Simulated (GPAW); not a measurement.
# Several settings converged on ZrB2 (P6mm, 3 atoms in the cell)

```
ZrB2
1.0
    1.59292    -2.75903     0.00000
    1.59292     2.75903     0.00000
    0.00000     0.00000     3.54765
Zr B
1 2
Direct
  0.00000   0.00000   0.01409
  0.33333   0.66667   0.50000
  0.66667   0.33333   0.50000
```

Base method: PBE, GPAW PAW datasets PBE (gpaw-data 1.0.1) (plane waves; GPAW 25.7.0).

Base settings: mode = pw; ecut = 900 eV; xc = PBE; kpts = 6 6 4; mesh shift (steps) = 0 0 0; occupations.name = fermi-dirac; occupations.width = 0.1 eV; nbands = -9; symmetry.symmorphic = false; symmetry.tolerance = 0.0005.

The count of work is k-points × plane waves × bands × iterations; it is no time. Core times come from one kind of shared machine, to one figure; runs under 30 s give none.

**Shifted k-point meshes**

In this ladder: kpts_shift = 0.5 0.5 0.5.

Only quantities that move along the ladder and can be compared are tabulated.

| kpts | free energy less the last step's (meV/atom) | largest difference of a force vector from the last step's (eV/Å) | count of work / last | core time / last (rough) |
|---|---|---|---|---|
| 2 2 2 | -104.16 | 0.088 | 0.0087 | – |
| 3 3 2 | 2.53 | 0.016 | 0.016 | – |
| 3 3 3 | 27.10 | 0.041 | 0.033 | – |
| 5 5 4 | -8.32 | 0.011 | 0.073 | – |
| 7 7 5 | 0.26 | 0.003 | 0.20 | 0.3 |
| 8 8 7 | -0.10 | 0.003 | 0.33 | 0.4 |
| 13 13 10 | 0.00 | 0.000 | 1.0 | 1 |

Coarsest kpts that holds the free energy within 5 meV/atom of the last step, with all finer ones: 7 7 5, at 0.20 of the last step's count of work and about 0.3 of the last step's time; the step before is off by 8.3 meV/atom.

Coarsest kpts that holds the forces within 0.02 eV/Å of the last step, with all finer ones: 5 5 4, at 0.073 of the last step's count of work; the step before is off by 0.041 eV/Å.

**The width of Fermi-Dirac smearing**

In this ladder: kpts = 10 10 7.

Narrow widths need finer meshes than wide ones, so the last steps can hold mesh noise.

Only quantities that move along the ladder and can be compared are tabulated; pressure and forces are left out, as mesh noise rules them at narrow widths.

```tsv
occupations.width	free energy less the last step's (meV/atom)	energy extrapolated to zero width less the last step's (meV/atom)
1 eV	-376.25	110.16
0.5 eV	-59.95	16.64
0.3 eV	-16.31	1.65
0.1 eV	0.00	0.00
```

Widest occupations.width that holds the energy extrapolated to zero width within 2 meV/atom: not settled: the last two steps still differ by 1.7 meV/atom, over half the tolerance, so the ladder does not show it.

Widest occupations.width that holds the free energy within 5 meV/atom: not settled: the last two steps still differ by 16 meV/atom, over half the tolerance, so the ladder does not show it.

The extrapolation to zero width removes most of the smearing's effect on the energy.

**The SCF threshold**

Moved along: convergence.density, convergence.eigenstates.

The mesh stays at the base's, so the ladder's end is converged at best in this setting alone.

Only quantities that move along the ladder and can be compared are tabulated.

```tsv
convergence.energy	largest difference of a force vector from the last step's (eV/Å)	count of work / last
0.006 eV/electron	0.015	0.17
6e-05 eV/electron	0.006	0.24
6e-07 eV/electron	0.000	0.38
6e-09 eV/electron	0.000	0.46
6e-12 eV/electron	0.000	0.81
6e-14 eV/electron	0.000	1.0
```

Coarsest convergence.energy that holds the forces within 0.01 eV/Å of the last step, with all finer ones: 6e-05 eV/electron, at 0.24 of the last step's count of work; the step before is off by 0.015 eV/Å.

On the base run: the starting cell has typed, rounded lattice constants, without a prior relaxation at this level. Its lattice was rescaled by up to half a per cent. One atom was moved a little off its site on purpose. Without a gap this mesh is coarse (it stands for a supercell whose shortest vector is 14 Å).

Left out of this page: 2 runs of the series outside the window shown, repeating another row's setting, or not comparable.
